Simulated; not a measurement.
System: S vacancy in MgS (Fm-3m) (charge state +2). Level of theory: PBE, PAW (plane waves to 420 eV).

Settings: 64 host sites, the relaxed PBE lattice, the Γ point alone, smearing 0.01 eV, spin-restricted, no image-charge correction. No zero-point or tunnelling terms. The charge state is imposed; whether it is stable for some Fermi level was not computed. Forms of the defect that were not tried may lie lower.

Barriers: single points on a 2×2×2 k-point mesh shifted by half a step at the bands' geometries (they differ from the bands' own by up to 0.23 eV, and are uncertain by about as much).

The step: one S atom jumps into the vacancy from a nearby S site; the atom moves 3.51 Å along (0.00, 0.47, 0.47) of the unit cell; the moving atom starts with neighbours 2 Mg at 2.57, 2 Mg at 2.62, 2 Mg at 2.68 Å and ends with 2 Mg at 2.57, 2 Mg at 2.62, 2 Mg at 2.68 Å.

### Question
What migration barrier of this step does PBE, PAW give?

### Answer
1.77 eV, the same both ways. At the saddle the moving atom has neighbours 2 Mg at 2.27 Å. The saddle point's order was not checked, and it lies on a symmetry element of the cell, where a band can be held.
